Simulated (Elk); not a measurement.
Worked example: self-consistent single point of BaSnO₃ (Pm-3m, 5 atoms in the cell) in Elk.

Computed with PBEsol, all-electron FP-LAPW, Elk's shipped species files, APW+lo basis with extra local orbitals (Elk).

```yaml
crystal:
  lattice:
    - [4.14223, 0.00000, 0.00000]
    - [0.00000, 4.14223, 0.00000]
    - [0.00000, 0.00000, 4.14223]
  atoms:
    - { symbol: Ba, position: [0.50000, 0.50000, 0.50000] }
    - { symbol: Sn, position: [0.00000, 0.00000, 0.00000] }
    - { symbol: O, position: [0.00000, 0.50000, 0.00000] }
    - { symbol: O, position: [0.50000, 0.00000, 0.00000] }
    - { symbol: O, position: [0.00000, 0.00000, 0.50000] }
```

Reference input (self-consistent single point, DFT, PBE, all-electron FP-LAPW, Elk's shipped species files, APW+lo basis with extra local orbitals): xctype = 20; rgkmax = 8; swidth = 0.00183747 Ha; ngridk = 4 4 4; tforce = true; gmaxvr = 18 1/bohr; lmaxapw = 10; lmaxo = 8; nxlo = 2; lorbcnd = true; lradstp = 2; nrmtscf = 2. This run's input differs from it in these lines:

```diff
@@ -4,3 +4,3 @@
 xctype
-  20
+  22
```

Log, with long lists cut:

```
│ Self-consistent loop started │
│ Loop number : 1 │
 total energy                :     -14545.2788778
│ Loop number : 2 │
 total energy                :     -14545.3912883
RMS change in Kohn-Sham potential (target) :   0.8313103065     (  0.1000000000E-05)
Absolute change in total energy (target)   :   0.1124104900     (  0.1000000000E-03)
│ Loop number : 3 │
 total energy                :     -14545.0664485
RMS change in Kohn-Sham potential (target) :   0.8091613134     (  0.1000000000E-05)
Absolute change in total energy (target)   :   0.2967371954     (  0.1000000000E-03)
│ Loop number : 4 │
   [... lines left out ...]
Absolute change in total energy (target)   :   0.7349727366E-03 (  0.1000000000E-03)
│ Loop number : 15 │
 total energy                :     -14537.7967327
RMS change in Kohn-Sham potential (target) :   0.2793945876E-06 (  0.1000000000E-05)
Absolute change in total energy (target)   :   0.2309429510E-03 (  0.1000000000E-03)
│ Loop number : 16 │
 total energy                :     -14537.7967009
RMS change in Kohn-Sham potential (target) :   0.4911081917E-07 (  0.1000000000E-05)
Absolute change in total energy (target)   :   0.8958831495E-04 (  0.1000000000E-03)
Convergence targets achieved

│ Loop number : 17 │

Energies :
 Fermi                       :     0.308910163348
 total energy                :     -14537.7966977

Density of states at Fermi energy :   0.1106063354
 (states/Hartree/unit cell)

Estimated indirect band gap :   0.2488055910E-01
 from k-point     10 to k-point      1
Estimated direct band gap   :   0.4299872031E-01
 at k-point      1

Charges :
 core                        :    72.00000000
 valence                     :    58.00000000
 interstitial                :    10.10915033
 muffin-tins (core leakage)
  species :    1 (Ba)
   atom    1                 :    52.53625986     (  0.1529380815E-03)
  species :    2 (Sn)
   atom    1                 :    46.93101833     (  0.9281310759E-03)
  species :    3 (O)
   [... lines left out ...]
   total force               :     0.00000000   -0.00000000    0.00000000
   total magnitude           :     0.00000000
  atom :    3
   Hellmann-Feynman          :     0.00000000    0.00000000    0.00000000
   IBS                       :    -0.00000000   -0.00000000    0.00000000
   total force               :     0.00000000   -0.00000000    0.00000000
   total magnitude           :     0.00000000
```

The run converged in 17 iterations. The count includes the last loop, which Elk runs after its targets are met. Against the reference run the gap on the mesh goes from 0.772 to 0.677 eV.

The starting cell comes from a database of computed structures (which also holds hypothetical and non-ambient phases and stackings), without a prior relaxation at this level. Its lattice was rescaled by a random factor within 2.5 % of one. Values depend on the basis (sphere radii, cutoffs, local orbitals), which need not be converged.

Cost on one core of a shared machine: roughly 4 min.
